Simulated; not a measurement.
The parent structure is VN in the rock salt structure (space group Fm-3m, No. 225; a = 4.1182 Å; relaxed with 0.1 eV smearing). Axes: x, y, z lie along the cube axes.

(Cell as relaxed with PBE.)

Levels (PAW, earlier PAW set): PBE (420 eV, spin-orbit coupling left out); r2SCAN (500 eV, spin-orbit coupling left out).

Each level relaxes its own structure.

| base | PBE | r2SCAN |
|---|---|---|
| volume per atom | 8.73 Å³ | 8.74 Å³ |
| lattice parameter a | 7.782 bohr | 7.784 bohr |
| band gap | zero | zero |
| largest site moment | 0.00 μB | 0.67 μB |

Modification: the cell is compressed by 3.69 % along x with no lateral relaxation, atoms relaxed at fixed cell.

```tsv
quantity	PBE	r2SCAN
energy relative to the base (free energy F)	+27 meV/atom	[?]
pressure (mean of the normal stresses, compression positive)	13.9 GPa	[?]
band gap	zero	[?]
shortest interatomic distance	3.748 bohr	[?]
```

Question: Given the PBE results, estimate those of r2SCAN.

Answer: 
- energy relative to the base (free energy F), r2SCAN: +22 meV/atom
- pressure (mean of the normal stresses, compression positive), r2SCAN: 10.2 GPa
- band gap, r2SCAN: zero
- shortest interatomic distance, r2SCAN: 3.749 bohr

PBE's energy relative to the base lies 5.0 meV/atom above r2SCAN's; PBE's pressure lies 3.7 GPa above r2SCAN's; the two agree on the band gap. Neither level is exact; r2SCAN is the comparison here, not a measurement.

Other magnetic orders, which the real material may have, were not ruled out. The cells carry an imposed strain or load. Stability against distortions was not tested. Starting moments died away, wholly or in part, for the base and uniaxial strain ε_xx = −3.69 %; another magnetic solution may exist. Spin-polarised in the final run: r2SCAN uniaxial strain ε_xx = −3.69 % and r2SCAN base; the other runs are not.
